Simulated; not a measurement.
## What biaxial strain +0.83 %, plane normal [111], relaxed out of plane does to TiC

The reference is TiC in the rock salt structure (space group Fm-3m, No. 225; a = 4.3331 Å; relaxed with 0.1 eV smearing). Axes: x, y, z lie along the cube axes.

It is then changed as follows: tensile biaxial strain of 0.83 % in the plane normal to [111], as in epitaxy on a mismatched substrate; the out-of-plane cell vector and the atoms relax.

The values are results of PBE, no spin-orbit coupling, not measurements. k-mesh 23×23×23 (Γ-centred); smearing 0.1 eV (Fermi–Dirac).

The volume per atom increases by 0.12 Å³ to 10.29 Å³ and the shortest interatomic distance grows by 0.0086 Å to 2.175 Å. The energy rises by 2.3 meV/atom and the pressure (mean of the normal stresses, compression positive) goes from zero to -2.9 GPa. The band gap remains zero and the out-of-plane strain is -0.48 %. The ratio −ε⊥/ε∥ comes out as 0.58 and the mean in-plane stress (compression positive) amounts to -4.3 GPa.

Final structure (turned so that z lies along the plane normal):

```
TiC
1.0
    3.08938     0.00000     0.00000
    1.54469     2.67548     0.00000
    1.54469    -0.89183     2.48973
Ti C
1 1
Cartesian
  0.00000   0.00000   0.00000
  1.54469   0.89183   1.24487
```

Whether these cells are dynamically stable was not tested. The final runs are not spin-polarised.
